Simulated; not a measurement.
The reference is LaN in the rock salt structure (space group Fm-3m, No. 225; a = 5.250 Å; a model cell; relaxed with 0.1 eV smearing). Axes: x, y, z lie along the cube axes.

Now apply this change: uniaxial stress, 5 GPa compression along x, with the cell and atoms free to relax against it.

Levels (PAW): PBEsol (420 eV, no spin-orbit coupling); r2SCAN (500 eV, no spin-orbit coupling).

The geometry is relaxed with PBEsol.

- PBEsol pressure: 1.7 GPa

With r2SCAN at the same geometry, the pressure goes up by 4.5 GPa, from 1.7 GPa to 6.2 GPa.

Single points use the geometry relaxed with PBEsol. Their cutoffs differ, which shifts pressures a little. Load acts through the strain it causes; cell and atoms are relaxed under it. Stability under load was not tested beyond the relaxation. The base started in P3_121 and relaxed to Fm-3m at this level. The final runs are not spin-polarised.
